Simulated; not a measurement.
Structures of equal composition on the (0001) surface of 4H silicon carbide (Si plane on top): (√3x√3)R30° Pb adatom at H3; (√3x√3)R30° Pb adatom at T4. The slabs share one bottom face, and each structure is named by its start. These are constructed structures in small cells; real faces may alloy, dewet or reconstruct in larger ones, and not all known structures of the face are among them. Slabs of about 10 Å with all that they carry, Fermi-Dirac smearing of 0.025 eV. Bottom of the slabs: H caps. Relaxed from the named starts with such symmetry as they have, on meshes of like density; energies extrapolated to zero smearing; no spin-orbit coupling, no U. Spin-polarised runs, if any, are marked in brackets, and their order is one that fits the cell; the others ran without spin. Where a second, spin-polarised start was run, the lower counts.

Host crystal: 4H silicon carbide, with a band gap (PBE, scalar-relativistic without spin-orbit coupling).

Method: r2SCAN, at the PBE geometry (plane waves to 500 eV, PAW).

Q: Order them by energy per 1x1 cell (lowest first) at the level r2SCAN, at the PBE geometry.

A: (√3x√3)R30° Pb adatom at T4 (0.000 eV [spin, 1.0 μB a cell], gap 0.41 eV on the mesh), (√3x√3)R30° Pb adatom at H3 (0.101 eV [spin, 1.0 μB a cell], gap 0.43 eV on the mesh)
